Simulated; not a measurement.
Start from La2O3 (space group P-3m1, No. 164; a = 3.940 Å, c = 6.188 Å).

(Cell as relaxed with PBE.)

Levels (PAW, earlier PAW set): PBE (420 eV, no SOC); PBEsol (420 eV, no spin-orbit coupling).

Each level relaxes its own structure.

```csv
base,PBE,PBEsol
volume per atom,16.64 Å³,15.96 Å³
lattice parameter a,3.940 Å,3.906 Å
band gap,3.83 eV,3.77 eV
```

It is then changed as follows: a hydrostatic pressure of 50 GPa.

```tsv
quantity	PBE	PBEsol
valley order (the lowest conduction-band minima on the path, energy above the VBM, named in the base's zone)	K (1/3, 1/3, 0) 3.70 eV; Γ 3.92 eV	[?]
lattice parameter a	3.775 Å	[?]
smallest direct gap	3.85 eV	[?]
electron mass	1.1 mₑ along c, 1.0 mₑ across (at K)	[?]
```

Question: Predict the PBEsol column.

Answer: 
- valley order (the lowest conduction-band minima on the path, energy above the VBM, named in the base's zone), PBEsol: K (1/3, 1/3, 0) 3.60 eV; Γ 3.79 eV
- lattice parameter a, PBEsol: 3.754 Å
- smallest direct gap, PBEsol: 3.72 eV
- electron mass, PBEsol: 1.1 mₑ along c, 1.0 mₑ across (at K)

Both order the valleys alike; PBE's lattice parameter a lies 0.0216 Å above PBEsol's (0.6 %); PBE's smallest direct gap lies 0.13 eV above PBEsol's; the two agree on the electron mass. Neither level is exact; PBEsol is the comparison here, not a measurement.

Load acts through the strain it causes; cell and atoms are relaxed under it. Masses are band curvatures over ±0.01 Å⁻¹ around the edge. No phonon test of stability was made. No other phases were tried under pressure.
